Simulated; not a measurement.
## Response to strain in AlRu

The reference is AlRu in the CsCl type structure (space group Pm-3m, No. 221; relaxed with 0.1 eV smearing).

```
CELL_PARAMETERS angstrom
      2.98315     0.00000     0.00000
      0.00000     2.98315     0.00000
      0.00000     0.00000     2.98315
ATOMIC_POSITIONS crystal
  Al 0.50000 0.50000 0.50000
  Ru 0.00000 0.00000 0.00000
```

Cartesian axes are those of the cell as printed.

Strains are applied to the cell and any free atomic positions relax; under biaxial strain the out-of-plane vector relaxes too.

Computed with r2SCAN (PAW; 500 eV plane waves; without spin-orbit coupling).

Candidates:
(a) biaxial strain −2.50 %, plane normal [111], relaxed out of plane
(b) biaxial strain −1.25 %, plane normal [111], relaxed out of plane
(c) biaxial strain −0.83 %, plane normal [111], relaxed out of plane

Notes on the quantities. energy relative to the base: free energy F.

Problem. Estimate the energy of each relative to the base, in meV/atom, and say how it grows with the strain.

Solution. (c) biaxial strain −0.83 %, plane normal [111], relaxed out of plane (+2.6 meV/atom), (b) biaxial strain −1.25 %, plane normal [111], relaxed out of plane (+5.9 meV/atom), (a) biaxial strain −2.50 %, plane normal [111], relaxed out of plane (+24 meV/atom). The energy grows roughly as the square of the strain, as expected for small strains about a relaxed cell: doubling the strain from (b) to (a) raises it about fourfold.

No phonon test of stability was made. All final runs are without spin polarisation.
